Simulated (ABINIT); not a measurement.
ABINIT run on Ga3P (I4/mmm, 4 atoms in the cell): self-consistent single point

Computed with PBEsol, norm-conserving pseudopotentials (PseudoDojo nc-sr-04 PBEsol standard) (plane waves; ABINIT 10.0.3).

Input as run:

```
# Ga3P, PseudoDojo nc-sr-04 PBEsol standard
pp_dirpath "./"
pseudos "Ga.upf, P.upf"
acell 5.8360529287 5.8360529287 5.8360529287 Angstrom
rprim
        -0.3226555727    0.3226555727    0.8898240067
         0.3226555727   -0.3226555727    0.8898240067
         0.3226555727    0.3226555727   -0.8898240067
natom 4
ntypat 2
znucl 31 15
typat 1 1 1 2
xcart
        -0.0000000000    3.5584204331    4.9067305744
         3.5584204331   -0.0000000000    4.9067305744
         0.0000000000   -0.0000000000    9.8134611487
         0.0000000000    0.0000000000    0.0000000000
ecut 40 Ha
ixc -116133
occopt 3
tsmear 0.1 eV
nband 29
kptopt 1
ngkpt 8 8 8
nshiftk 1
shiftk 0 0 0
nstep 100
tolvrs 1.0e-10
prtwf 0
prtden 0
prtvol 1
enunit 2
```

Log, with long lists cut:

```
 Symmetries : space group I4/m m m (#139); Bravais tI (body-center tetrag.)

 -outvars: echo values of preprocessed input variables --------
            acell      1.1028541732E+01  1.1028541732E+01  1.1028541732E+01 Bohr
             ecut      4.00000000E+01 Hartree
           enunit           2
              ixc     -116133
         kptrlatt        8    0    0      0    8    0      0    0    8
          kptrlen      5.69347272E+01
            natom           4
            nband          29
            ngfft          64      64      64
             nkpt          59
            nstep         100
             nsym          16
           ntypat           2
           occopt           3
            rprim     -3.2265557270E-01  3.2265557270E-01  8.8982400670E-01
                       3.2265557270E-01 -3.2265557270E-01  8.8982400670E-01
                       3.2265557270E-01  3.2265557270E-01 -8.8982400670E-01
          spgroup         139
           tolvrs      1.00000000E-10
           tsmear      3.67493254E-03 Hartree
            typat      1  1  1  2
             xred      7.5000000000E-01  2.5000000000E-01  5.0000000000E-01
                       2.5000000000E-01  7.5000000000E-01  5.0000000000E-01
                       5.0000000000E-01  5.0000000000E-01  0.0000000000E+00
                       0.0000000000E+00  0.0000000000E+00  0.0000000000E+00
            znucl       31.00000   15.00000

== DATASET  1 ==================================================================

 Real(R)+Recip(G) space primitive vectors, cartesian coordinates (Bohr,Bohr^-1):
 R(1)= -3.5584204  3.5584204  9.8134612  G(1)=  0.0000000  0.1405118  0.0509504
 R(2)=  3.5584204 -3.5584204  9.8134612  G(2)=  0.1405118  0.0000000  0.0509504
 R(3)=  3.5584204  3.5584204 -9.8134612  G(3)=  0.1405118  0.1405118  0.0000000
 Unit cell volume ucvol=  4.9704616E+02 bohr^3
 Angles (23,13,12)=  1.42352802E+02  1.42352802E+02  5.42977201E+01 degrees

 getcut: wavevector=  0.0000  0.0000  0.0000  ngfft=  64  64  64
         ecut(hartree)=     40.000   => boxcut(ratio)=   2.03898

12 -116133 2 -1 1902                          pspcod,pspxc,lmax,lloc,mmax
     nproj     2     2     2

12 -116133 2 -1 1298                          pspcod,pspxc,lmax,lloc,mmax
     nproj     2     2     2

   3.55701630E+03                                ecore*ucvol(ha*bohr**3)

 newkpt: prtvol=0 or 1, do not print more k-points.
_setup2: Arith. and geom. avg. npw (full set) are    6005.225    6005.216

--- !BeginCycle
solver: {iscf: 7, nstep: 100, nline: 4, wfoptalg: 0, }
tolerances: {tolvrs: 1.00E-10, }
...

     iter   Etot(hartree)      deltaE(h)  residm     vres2
 ETOT  1  -231.53014981948    -2.315E+02 6.402E-01 8.537E+03
 ETOT  2  -235.16349707404    -3.633E+00 1.299E-01 1.547E+04
 ETOT  3  -235.85123502307    -6.877E-01 9.257E-02 1.706E+03
 ETOT  4  -235.90584937981    -5.461E-02 2.928E-02 9.063E+02
 ETOT  5  -235.94411171924    -3.826E-02 3.210E-03 2.264E+02
 ETOT  6  -235.95520300569    -1.109E-02 1.158E-02 3.671E+01
   [... 3 lines left out ...]
 ETOT 10  -235.95720526289    -5.743E-09 1.168E-03 2.666E-07
 ETOT 11  -235.95720526293    -3.860E-11 4.417E-04 3.311E-08
 ETOT 12  -235.95720526291     1.202E-11 8.055E-04 2.380E-09
 ETOT 13  -235.95720526292    -6.537E-12 3.471E-04 1.597E-10
 ETOT 14  -235.95720526291     9.322E-12 8.934E-04 9.579E-14

 At SCF step   14       vres2   =  9.58E-14 < tolvrs=  1.00E-10 =>converged.

 Cartesian components of stress tensor (hartree/bohr^3)
  sigma(1 1)=  1.38334757E-04  sigma(3 2)=  0.00000000E+00
  sigma(2 2)=  1.38334757E-04  sigma(3 1)=  0.00000000E+00
  sigma(3 3)=  8.64202605E-05  sigma(2 1)=  0.00000000E+00

 ----iterations are completed or convergence reached----

 reduced coordinates (array xred) for    4 atoms
       0.750000000000      0.250000000000      0.500000000000
       0.250000000000      0.750000000000      0.500000000000
       0.500000000000      0.500000000000      0.000000000000
       0.000000000000      0.000000000000      0.000000000000
 cartesian forces (eV/Angstrom) at end:
    1     -0.00000000000000    -0.00000000000000    -0.00000000000000
    2      0.00000000000000     0.00000000000000     0.00000000000000
    3      0.00000000000000     0.00000000000000     0.00000000000000
    4      0.00000000000000     0.00000000000000     0.00000000000000
 frms,max,avg= 3.3197778E-28 8.2433938E-28   0.000E+00  0.000E+00  0.000E+00 e/A
 length scales= 11.028541732268 11.028541732268 11.028541732268 bohr
              =  5.836052928700  5.836052928700  5.836052928700 angstroms
 Fermi (or HOMO) energy (hartree) =   0.21118   Average Vxc (hartree)=  -0.40719
 Eigenvalues (hartree) for nkpt=  59  k points:
 kpt#   1, nband= 29, wtk=  0.00195, kpt=  0.0000  0.0000  0.0000 (reduced coord)
  -0.34887   -0.34377   -0.34227   -0.33776   -0.33765   -0.33765   -0.33583   -0.33573
  -0.33573   -0.33524   -0.33026   -0.33026   -0.33006   -0.32744   -0.32183   -0.24290
  -0.07184    0.02657    0.13414    0.14190    0.14190    0.21991    0.21991    0.23669
   0.28254    0.30835    0.47486    0.48621    0.48621
      occupation numbers for kpt#   1
   2.00000    2.00000    2.00000    2.00000    2.00000    2.00000    2.00000    2.00000
   2.00000    2.00000    2.00000    2.00000    2.00000    2.00000    2.00000    2.00000
   2.00000    2.00000    2.00000    2.00000    2.00000    0.17036    0.17036    0.00193
   0.00000    0.00000    0.00000    0.00000    0.00000
 prteigrs : prtvol=0 or 1, do not print more k-points.

 Fermi (or HOMO) energy (eV) =   5.74660   Average Vxc (eV)= -11.08020
 Eigenvalues (   eV  ) for nkpt=  59  k points:
 kpt#   1, nband= 29, wtk=  0.00195, kpt=  0.0000  0.0000  0.0000 (reduced coord)
  -9.49329   -9.35458   -9.31359   -9.19085   -9.18786   -9.18786   -9.13830   -9.13556
  -9.13556   -9.12223   -8.98695   -8.98695   -8.98141   -8.91008   -8.75735   -6.60966
  -1.95489    0.72301    3.65014    3.86143    3.86143    5.98400    5.98400    6.44075
   7.68822    8.39054   12.92160   13.23034   13.23034
 prteigrs : prtvol=0 or 1, do not print more k-points.

--- !EnergyTerms
comment             : Components of total free energy in Hartree
kinetic             :  1.90320081983764E+02
hartree             :  6.60822885396291E+01
xc                  : -6.40956020116648E+01
Ewald energy        : -1.45695805595820E+02
psp_core            :  7.15630977453827E+00
local_psp           : -1.76527926118112E+02
non_local_psp       : -1.13194763636033E+02
internal            : -2.35955417063699E+02
'-kT*entropy'       : -1.78819921278583E-03
total_energy        : -2.35957205262912E+02
total_energy_eV     : -6.42072208694190E+03
band_energy         : -9.63739646344116E+00
...

-Cartesian components of stress tensor (GPa)         [Pressure= -3.5608E+00 GPa]
- sigma(1 1)=  4.06994837E+00  sigma(3 2)=  0.00000000E+00
- sigma(2 2)=  4.06994837E+00  sigma(3 1)=  0.00000000E+00
- sigma(3 3)=  2.54257142E+00  sigma(2 1)=  0.00000000E+00

 Calculation completed.
```

The run converged in 14 iterations.

The starting cell comes from a database of computed structures (which also holds hypothetical and non-ambient phases and stackings), without a prior relaxation at this level. With a pressure of about -4 GPa the cell is away from its equilibrium volume at this level. The run gives no clean gap (levels at the Fermi energy touch, overlap or are partly filled at this smearing), which alone does not show that the compound is a metal.

Cost on one core of a shared machine: roughly 6 min.
